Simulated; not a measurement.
## CdTe: energy against volume

CdTe (zinc blende, F-43m, 34.150 Å³/atom at rest, cube axes along x, y and z) under an equal strain ε along all three axes. PBEsol in a plane-wave DFT program (PAW, default set), 420 eV, 9×9×9 Γ-centred mesh, Fermi-Dirac smearing 0.05 eV; ions are relaxed within the symmetry of each cell.

Here V stands for volume and E for E less E0.

```csv
volume (Å³/atom),E less E0 (meV/atom),pressure (GPa)
32.141,17.27,2.91
32.636,9.55,2.10
33.135,4.18,1.35
33.640,1.04,0.65
34.150,0.00,0.01
34.664,0.94,-0.59
35.184,3.76,-1.14
35.709,8.36,-1.65
36.240,14.62,-2.12
37.316,?,?
```

Taking the third-order Birch-Murnaghan form, a cubic in V^(-2/3) for E over the 9 complete rows: With u = V^(-2/3) - 0.0951, the rows have u = 0.0038222, 0.0028194, 0.0018338, 0.0008613, -0.0000965, -0.0010380, -0.0019671, -0.0028822, -0.0037852. Least squares gives E = 0.012 + 240.8·u + 1100853·u² + 4607875·u³. Residuals (row less fit): -0.002, 0.005, -0.004, 0.001, 0.001, -0.003, -0.003, 0.007, -0.003; standard error 0.005 (degrees of freedom: 5). Its minimum lies at u = -0.0001094, so V0 = (0.0949906)^(-3/2) = 34.16. There d²E/du² = 2199000 and d³E/du³ = 2.765e7, so B0 = (4/9) × 34.16^(-7/3) × 2199000 × 0.160218 = 41.4 GPa (the last factor turns the table's units into GPa).

### Question
What does the fit predict for E at V = 37.316, and how far is the calculated value from it?

### Answer
u = -0.0055491, so E = 0.012 + 240.8 × (-0.0055491) + 1100853 × (-0.0055491)² + 4607875 × (-0.0055491)³ = 31.786 meV/atom. The calculation gives 31.79 meV/atom, which the fit meets to the printed digits. The row lies outside the fitted rows, so this is an extrapolation. The fitted rows scatter only by rounding.

Other structures, which can take over under pressure, weren't tried. Rows are the converged runs of the series near zero and its far end; series whose fitted rows scatter by over a few per cent of the range, as at a crossing or softening among them, aren't shown in this form.
